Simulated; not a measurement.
Consider interstitial F in theta Al2O3, charge state -1. The step: one F atom jumps by itself; the atom moves 2.22 Å along (-0.11, -0.50, -0.24) of the unit cell; the moving atom starts with neighbours 2 Al at 1.82; O at 2.22, 2 O at 2.27, O at 2.34, 2 O at 2.35 Å and ends with 2 Al at 1.82; O at 2.22, 2 O at 2.27, O at 2.34, 2 O at 2.35 Å. A PBE band (plane-wave PAW, the Γ point alone, 120 host sites, 73 SCF runs with any check of the saddle's order, static, no finite-size correction) gives a forward barrier of 0.62 eV. The check of the saddle point's order was inconclusive, and it lies on a symmetry element of the cell, where a band can be held. The host's phase is taken as given; its stability against other phases was not computed. The charge state is imposed; whether it is stable for some Fermi level was not computed. Sites that were not tried may lie lower.

Single points at the band's start and saddle point can refine it. Rough cost of one point, in units of the band's mean SCF on the same machine:

| Level | Cost of one point |
|---|---|
| PBE, a 2×2×2 k-point mesh shifted by half a step | about 8 |
| r2SCAN at 500 eV, the Γ point alone | about 3 |

Question: Which of these move the barrier by more than 0.1 eV, and how far does each move it?

Answer: PBE, a 2×2×2 k-point mesh shifted by half a step: +0.02 eV; r2SCAN at 500 eV, the Γ point alone: +0.13 eV. Each functional is compared with PBE at the same k-points.

The program is a first-principles code.
